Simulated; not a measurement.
GaAs in the wurtzite structure (space group P6_3mc, No. 186; a cell from a computed database, its experimental status unchecked)

```cif
data_As2Ga2
_chemical_formula_sum 'Ga2 As2'
_space_group_name_H-M_alt 'P63mc'
_space_group_IT_number 186
_space_group_name_Hall 'P 6c -2c'
_cell_length_a 3.98768
_cell_length_b 3.98768
_cell_length_c 6.57600
_cell_angle_alpha 90.000
_cell_angle_beta 90.000
_cell_angle_gamma 120.000
loop_
_atom_site_label
_atom_site_type_symbol
_atom_site_symmetry_multiplicity
_atom_site_Wyckoff_symbol
_atom_site_fract_x
_atom_site_fract_y
_atom_site_fract_z
_atom_site_occupancy
Ga1 Ga 2 b 0.33333 0.66667 0.00007 1
As1 As 2 b 0.33333 0.66667 0.37393 1
```

Computed with Kohn–Sham DFT with the PBEsol functional, run with PAW and 420 eV plane waves, without spin-orbit coupling. k-mesh 10×10×5 (Γ-centred); smearing 0.05 eV (Fermi–Dirac).

- Volume per atom: 22.64 Å³
- Density: 5.30 g/cm³
- Band gap: 0.43 eV, direct at Γ
- Total energy: -4278.419 eV/atom (σ→0; compares only within this code and set-up)

Semilocal Kohn–Sham gaps tend to fall short of experiment. No phonon test of stability was made. This is not the structure that GaAs has at room temperature and ambient pressure.
